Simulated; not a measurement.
Amorphous Hf27O51, 78 atoms at 9.39 g/cm³, one PBE-relaxed geometry, zone centre. Methods: PBE, scalar-relativistic without spin-orbit coupling; r2SCAN, scalar-relativistic without spin-orbit coupling; HSE06, scalar-relativistic without spin-orbit coupling. Plane waves to 420 eV (r2SCAN 500 eV); exact exchange is cut at the cell's faces. At the zone centre PBE was run without spin polarisation; r2SCAN and HSE06 were run with it and ended with local moments that cancel (absolute magnetisation 1.15 and 0.96 μB per cell), so their shifts against PBE include the effect of spin polarisation. The usual formal charges leave 6 electrons over, so the level spacing at the Fermi energy parts defect or band states and needn't be the band gap.

A CHGNet melt-quench gave the starting glass, which DFT then relaxed. O atoms were pushed apart under 1.9 Å during the dynamics, to hinder bonds among them. The hot cell started wider than the set density and was brought back towards it in steps. It is the lowest in DFT energy of 4 quenches. It is a model cell: composition and starting density were chosen by hand, and all elements were melted together. No dispersion term was used. Its density started from a set value of 9.39 and ended at 9.39 g/cm³. The simulated quench (nominally 73 K/ps over its main leg) is rapid and tends to freeze in more defects than a deposited or slowly cooled glass has. Values belong to this one cell and scatter from quench to quench. The volume was held where the preparation left it and the shape relaxed, at a PBE pressure of 0.4 GPa. On a 2×2×2 Γ-centred mesh force components of up to 0.15 eV/Å stay, since the relaxation ran on the zone centre alone.

The relaxation ran on the zone centre alone. At PBE the level spacing at the Fermi energy is 0.51 eV on a 2×2×2 Γ-centred mesh, and the spacing at the zone centre alone 0.66 eV.

What zone-centre spacing does r2SCAN give, roughly?

0.84 eV (+0.18 eV against PBE).

What zone-centre spacing does HSE06 give, roughly?

1.24 eV (+0.59 eV against PBE).

The highest filled and the lowest empty state spread over these numbers of atoms (participation numbers): PBE: 13.4 and 15.5; r2SCAN: 11.5 and 16.4; HSE06: 11.8 and 15.7.
